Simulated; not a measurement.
Surface energy of the (110) surface of bcc Fe, ferromagnetic in its 1x1 cell, outermost plane spacing 2.00 Å in the ideal cut, worked from total energies, which count from the potentials' own zero.

Calculation: PBE (plane waves to 420 eV, PAW).

Model: 6-atom slab, 10.0 Å thick at the start (thin: gaps and levels are the slab's own), 16x16x1 mesh, Fermi-Dirac 0.1 eV, dipole correction, all atoms relaxed; start symmetry kept, larger cells not searched; spin-polarised, no spin-orbit, no U.

```
quantity                                             value
------------------------------------------  --------------
slab, Fe6                                   -26881.1341 eV
bulk cell, Fe, on the slab's in-plane mesh   -4480.4842 eV
area of one face                                  5.666 Å²
```

**Question.** What surface energy follows, as the mean over the slab's two faces?

**Answer.** the slab holds N = 6 bulk cells, so E(slab) − N·E(bulk) = 1.771 eV. Divided by 2A = 11.33 Å² this is 156.3 meV/Å², and with 1 eV/Å² = 16.02 J/m², γ = 2.50 J/m².
